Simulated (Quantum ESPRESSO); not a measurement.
Output of a Quantum ESPRESSO run (abridged):

```
     Message from routine setup:
     using ibrav=0 with symmetry is DISCOURAGED, use correct ibrav instead
     G-vector sticks info
     --------------------
     sticks:   dense  smooth     PW     G-vecs:    dense   smooth      PW
     Sum        3793    3037    805               494057   353455   48895

     bravais-lattice index     =            0
     lattice parameter (alat)  =      16.5478  a.u.
     unit-cell volume          =   10340.0315 (a.u.)^3
     number of atoms/cell      =           15
     number of atomic types    =            3
     number of electrons       =       132.00
     number of Kohn-Sham states=           79
     kinetic-energy cutoff     =      40.0000  Ry
     charge density cutoff     =     200.0000  Ry
     scf convergence threshold =      1.0E-11
     mixing beta               =       0.5000
     number of iterations used =            8  plain     mixing
     Exchange-correlation= SLA  PW   PBE  PBE
                           (   1   4   3   4   0   0   0)

     crystal axes: (cart. coord. in units of alat)
               a(1) = (   1.000000   0.000000   0.000000 )
               a(2) = (   0.500000   0.866025   0.000000 )
               a(3) = (   0.000000   0.000000   2.634936 )

     reciprocal axes: (cart. coord. in units 2 pi/alat)
               b(1) = (  1.000000 -0.577350  0.000000 )
               b(2) = (  0.000000  1.154701  0.000000 )
               b(3) = (  0.000000  0.000000  0.379516 )

     ./cs_pbe_v1.uspp.F.UPF
     Pseudo is Ultrasoft + core correction, Zval =  9.0
     Using radial grid of  905 points,  6 beta functions with:
     Q(r) pseudized with  6 coefficients,  rinner =    1.500   1.500   1.500
                                                       1.500   1.500

     ./sn_pbe_v1.4.uspp.F.UPF
     Pseudo is Ultrasoft + core correction, Zval = 14.0
     Using radial grid of  891 points,  6 beta functions with:
   [... lines left out ...]
         9        I      tau(   9) = (   0.9589915   0.4566890   0.7993869  )
        10        I      tau(  10) = (   0.7089915   0.6010265   1.2138439  )
        11        I      tau(  11) = (   1.2089915   0.6010265   1.2138439  )
        12        I      tau(  12) = (   0.4589915   0.1680138   1.2138439  )
        13        I      tau(  13) = (   0.2089915   0.3123514   1.6283141  )
        14        I      tau(  14) = (   0.7089915   0.3123514   1.6283141  )
        15        I      tau(  15) = (   0.4589915   0.7453641   1.6283141  )

     number of k points=     3  Marzari-Vanderbilt smearing, width (Ry)=  0.0200
                       cart. coord. in units 2pi/alat
        k(    1) = (   0.0000000   0.0000000   0.0000000), wk =   0.5000000
        k(    2) = (   0.0000000  -0.5773503   0.0000000), wk =   1.0000000
        k(    3) = (   0.5000000  -0.2886751   0.0000000), wk =   0.5000000

     Dense  grid:   494057 G-vectors     FFT dimensions: (  75,  80, 200)

     Smooth grid:   353455 G-vectors     FFT dimensions: (  72,  72, 180)

     Initial potential from superposition of free atoms

     starting charge     128.8807, renormalised to     132.0000

     negative rho (up, down):  1.313E-03 0.000E+00
     Self-consistent Calculation

     iteration #  1     ecut=    40.00 Ry     beta= 0.50
     Davidson diagonalization with overlap
     ethr =  1.00E-02,  avg # of iterations =  3.0

     negative rho (up, down):  4.165E-04 0.000E+00

     total energy              =   -1253.94300288 Ry
     estimated scf accuracy    <       7.10967471 Ry

     iteration #  2     ecut=    40.00 Ry     beta= 0.50
     Davidson diagonalization with overlap
     ethr =  5.39E-03,  avg # of iterations =  8.3

     negative rho (up, down):  2.703E-04 0.000E+00

     total energy              =   -1244.01053378 Ry
     estimated scf accuracy    <     240.31472815 Ry

     iteration #  3     ecut=    40.00 Ry     beta= 0.50
     Davidson diagonalization with overlap
     ethr =  5.39E-03,  avg # of iterations =  8.7

     negative rho (up, down):  3.002E-04 0.000E+00

     WARNING: integrated charge=   132.00027031, expected=   132.00000000

     total energy              =   -1258.62331122 Ry
     estimated scf accuracy    <       2.53961428 Ry

   [... 13 blocks of this kind left out ...]

     iteration # 17     ecut=    40.00 Ry     beta= 0.50
     Davidson diagonalization with overlap
     ethr =  2.84E-13,  avg # of iterations =  7.3

     negative rho (up, down):  6.519E-04 0.000E+00

     total energy              =   -1258.66553808 Ry
     estimated scf accuracy    <          8.5E-11 Ry

     iteration # 18     ecut=    40.00 Ry     beta= 0.50
     Davidson diagonalization with overlap
     ethr =  1.00E-13,  avg # of iterations =  2.0

     negative rho (up, down):  6.519E-04 0.000E+00
     End of self-consistent calculation

          k = 0.0000 0.0000 0.0000 ( 44151 PWs)   bands (ev):

   -23.3250 -23.2836 -23.2836 -23.2107 -23.2107 -23.1804 -22.3774 -22.3774
   -22.3589 -22.3589 -22.3487 -22.1412 -21.8401 -21.5288 -21.5288 -21.5104
   -21.5104 -21.4978 -13.8378 -13.4600 -13.4600 -13.0013 -12.6397 -12.6397
   -11.6385 -11.3418 -11.3418 -10.1167 -10.1026 -10.1026  -8.9449  -8.9449
    -8.9158  -8.6951  -8.6823  -8.5892  -8.5892  -7.6270  -6.5597  -4.8308
    -4.8308  -4.3883  -3.7141  -3.7141  -3.6691  -3.5675  -3.5675  -2.8658
    -2.7729  -2.7729  -2.7269  -2.7269  -2.7146  -2.5565  -2.0488  -2.0488
    -1.9898  -1.8796  -1.8796  -1.5631  -1.4651  -1.4651  -1.0001  -0.8051
    -0.6814  -0.6814  -0.1461  -0.1461   0.3750   1.6070   1.9003   1.9003
     2.0778   2.7857   2.9110   2.9110   2.9549   3.1210   3.1211

          k = 0.0000-0.5774 0.0000 ( 44176 PWs)   bands (ev):

   -23.3250 -23.2836 -23.2836 -23.2107 -23.2107 -23.1805 -22.3774 -22.3774
   -22.3589 -22.3589 -22.3488 -22.1412 -21.8401 -21.5288 -21.5288 -21.5104
   -21.5104 -21.4978 -13.7267 -13.5998 -13.4620 -12.8903 -12.7724 -12.6409
   -11.5714 -11.4209 -11.3436 -10.1160 -10.0953 -10.0836  -8.9373  -8.9254
    -8.9147  -8.6856  -8.5820  -8.5703  -8.3264  -7.8026  -6.8636  -4.7316
    -4.5830  -4.2156  -3.7727  -3.7291  -3.6794  -3.3904  -3.3406  -3.2934
    -3.2336  -2.9193  -2.7843  -2.7741  -2.5608  -2.5228  -2.4850  -2.4296
    -2.0274  -1.7391  -1.6841  -1.6277  -1.4155  -1.3145  -1.2459  -1.2327
    -0.7432  -0.7257   0.0428   0.2653   0.2925   1.7763   1.9299   2.1832
     2.4903   2.9892   3.1349   3.2964   3.3695   3.5205   3.6260

          k = 0.5000-0.2887 0.0000 ( 44176 PWs)   bands (ev):

   -23.3250 -23.2836 -23.2836 -23.2107 -23.2107 -23.1805 -22.3774 -22.3774
   -22.3589 -22.3589 -22.3488 -22.1412 -21.8401 -21.5288 -21.5288 -21.5104
   -21.5104 -21.4978 -13.7267 -13.5998 -13.4620 -12.8903 -12.7724 -12.6409
   -11.5714 -11.4209 -11.3436 -10.1160 -10.0953 -10.0836  -8.9373  -8.9254
    -8.9147  -8.6856  -8.5820  -8.5703  -8.3264  -7.8026  -6.8636  -4.7316
   [... lines left out ...]
     the Fermi energy is    -0.4828 ev
!    total energy              =   -1258.66553808 Ry
   [... lines left out ...]
     atom    4 type  2   force =    -0.00000026    0.00000015   -0.07149151
     atom    5 type  2   force =     0.00000046   -0.00000027   -0.05117914
     atom    6 type  2   force =    -0.00000031    0.00000018   -0.04627086
     atom    7 type  3   force =    -0.01070655   -0.00618480    0.01567807
     atom    8 type  3   force =     0.01070469   -0.00618036    0.01567517
     atom    9 type  3   force =     0.00000292    0.01236455    0.01567807
     atom   10 type  3   force =    -0.01661541   -0.00959788    0.02319965
     atom   11 type  3   force =     0.01661418   -0.00959220    0.02319989
     atom   12 type  3   force =     0.00000430    0.01918831    0.02319965
     atom   13 type  3   force =    -0.02719059   -0.01569987    0.02695605
     atom   14 type  3   force =     0.02718604   -0.01569587    0.02695880
     atom   15 type  3   force =     0.00000119    0.03139767    0.02695605

     Total force =     0.139294     Total SCF correction =     0.000007

     negative rho (up, down):  6.519E-04 0.000E+00
          total   stress  (Ry/bohr**3)                   (kbar)     P=       -3.05
  -0.00001599   0.00000000   0.00000000           -2.35        0.00        0.00
   0.00000000  -0.00001599  -0.00000000            0.00       -2.35       -0.00
   0.00000000  -0.00000000  -0.00003022            0.00       -0.00       -4.45

   JOB DONE.
```

**Question.** Write an input that gives this output.

**Answer.** Other spellings and defaults could give the same log, and not every line can be read from it. The input that was run (DFT, PBE, plane waves, GBRV 1.5 ultrasoft (PBE) pseudopotentials):

```fortran
&control
   calculation = 'scf',
   prefix = 'run',
   outdir = './tmp/',
   pseudo_dir = './',
   tprnfor = .true.,
   tstress = .true.,
/
&system
   ibrav = 0,
   nat = 15,
   ntyp = 3,
   ecutwfc = 40,
   ecutrho = 200,
   occupations = 'smearing',
   smearing = 'marzari-vanderbilt',
   degauss = 0.019992,
/
&electrons
   conv_thr = 1.0e-11,
   mixing_beta = 0.5,
/
ATOMIC_SPECIES
Cs   132.9055  cs_pbe_v1.uspp.F.UPF
Sn   118.7100  sn_pbe_v1.4.uspp.F.UPF
I    126.9045  i_pbe_v1.uspp.F.UPF
CELL_PARAMETERS bohr
  16.547804614     0.000000000     0.000000000
   8.273902307    14.330819173     0.000000000
   0.000000000     0.000000000    43.602406764
ATOMIC_POSITIONS crystal
Cs    0.195322000    0.527339000    0.303380000
Cs    0.861988667    0.194005667    0.460673000
Cs    0.528655333    0.860672333    0.617971000
Sn    0.528655333    0.860672333    0.382029000
Sn    0.195322000    0.527339000    0.539322000
Sn    0.861988667    0.194005667    0.696620000
I     0.695322000    0.027339000    0.303380000
I     0.195322000    0.027339000    0.303380000
I     0.695322000    0.527339000    0.303380000
I     0.361988667    0.694005667    0.460673000
I     0.861988667    0.694005667    0.460673000
I     0.361988667    0.194005667    0.460673000
I     0.028655333    0.360672333    0.617971000
I     0.528655333    0.360672333    0.617971000
I     0.028655333    0.860672333    0.617971000
K_POINTS automatic
2 2 1  0 0 0
```

The starting cell comes from a database of computed structures (which also holds hypothetical and non-ambient phases and stackings), without a prior relaxation at this level. The slab is cut from that crystal, and its faces are unrelaxed. Its lattice was rescaled in the plane by a random factor within 2.5 % of one. Spin polarisation is off, though cut faces can carry moments; a gap of a slab can lie between surface states. The two faces of this cut differ, and no dipole correction was used. Forces in this geometry exceed 1 eV/Å.
